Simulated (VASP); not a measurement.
ZnS: transverse stress against strain

ZnS (zinc blende, F-43m, 18.594 Å³/atom and stress up to 0.13 GPa in the relaxed cell, cube axes along x, y and z) under an equal strain ε along x and y, with z held. LDA in VASP (plane waves, PAW), 480 eV, 10×10×10 Γ-centred mesh, Gaussian smearing 0.05 eV; ions are relaxed, or left where forces stay under 0.02 eV/Å, within the symmetry of each cell. Against the start cell, which lies near the measured one, the relaxed cell differs by -6.1 % in volume; the values below rest on it. Stress is positive for a compressed cell.

Here s stands for strain and y for stress zz.

```
strain (%)  stress zz (GPa)
----------  ---------------
-3.00                     ?
-1.50                  2.49
-1.00                  1.66
-0.50                  0.87
0.00                   0.13
0.50                  -0.57
1.00                  -1.23
1.50                  -1.85
```

Using a straight line, estimate the missing y at s = -3.00 from the other rows, showing the fit.

Means: s 0, y 0.214. About the means, the sum of products is -10.120 and the sum of squares of s is 7.0000; the slope is their ratio. Least squares gives y = 0.214 - 1.4457·s. Residuals (row less fit): 0.107, 0.000, -0.067, -0.084, -0.061, 0.002, 0.105; standard error 0.087 (degrees of freedom: 5). The slope gives the elastic constant 2C12 = 145 ± 3 GPa (± standard error of the fit, which holds the terms cut off). At the withheld row, y = 0.214 - 1.4457 × (-3.0) = 4.551 GPa. The calculation gives 5.26 GPa, 0.709 GPa above the prediction (10.0 % of the range of y in the table). The row lies outside the fitted rows, so this is an extrapolation. From the scatter of the fitted rows alone, a prediction at this place has a standard error of 0.135 GPa, so the miss is 5.3 times that.

A polynomial of degree 2 through the 12 other runs of the series gives 5.22 there, so most of the miss is curvature that the fit leaves out. Rows are the converged runs of the series near zero and its far end, less any whose ions stayed unrelaxed beside relaxed ones; series whose fitted rows scatter by over a few per cent of the range, as at a crossing or softening among them, aren't shown in this form. Most that stay on the fit to the last digits aren't either.
